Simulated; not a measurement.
Model: alpha-Al2O3(0001), fully hydroxylated, (sqrt3 x sqrt3)R30 cell, 3 oxygen layers, lowest OH layer fixed; cell 8.3 x 8.3 Å at 120°; about 4 Å thick over the host's atoms, 18 atoms held. Computed with PBE-D3(BJ) (plane waves to 420 eV, PAW). k mesh 1 x 1 x 1. The slab states were run without spin polarisation. No spin-orbit coupling. No Hubbard U. Slab thickness, cell and mesh are as stated and are not converged limits. No zero-point or entropy terms are included.

End point of the saddle search for this step (that it has no second negative curvature is not shown): H2O attacks the fragment of TaF5 (twice exchanged) and HF forms, starting from the surface left by an earlier step (the surface fragment of TaF5 exchanges a second ligand with a neighbouring O-H group), after HF has left. Atoms near the reaction:

```csv
atom,x (Å),y (Å),z (Å)
O(1),-1.873,2.795,6.290
O(3),-3.882,4.255,6.357
O(6),-1.589,5.420,6.146
O(7),-4.035,1.484,6.275
H(52),1.209,4.262,7.045
H(54),-1.463,5.093,7.061
H(55),-4.806,2.045,5.982
Ta(a0),-3.290,2.985,7.646
F(a1),-1.243,4.297,8.537
F(a3),-2.407,1.585,8.633
F(a4),-5.031,2.526,8.378
O(c0),-3.374,4.318,9.229
H(c1),-2.160,4.468,9.163
H(c2),-3.840,4.063,10.039
```

Question: Which atoms move along the unstable mode, and how sharp is the barrier?

Answer: 
| atom | x | y | z (unit mode) |
|---|---|---|---|
| H(c1) | 0.61 | 0.07 | -0.25 |
| F(a1) | 0.45 | 0.36 | 0.23 |
| O(c0) | 0.14 | -0.13 | -0.16 |
| H(c2) | 0.14 | 0.06 | -0.11 |
The curvature along the mode is -2.0 eV/Å^2 (its overall sign is arbitrary for the vector); the point lies 0.58 eV over the start.

Here TaF5 is the monomer.
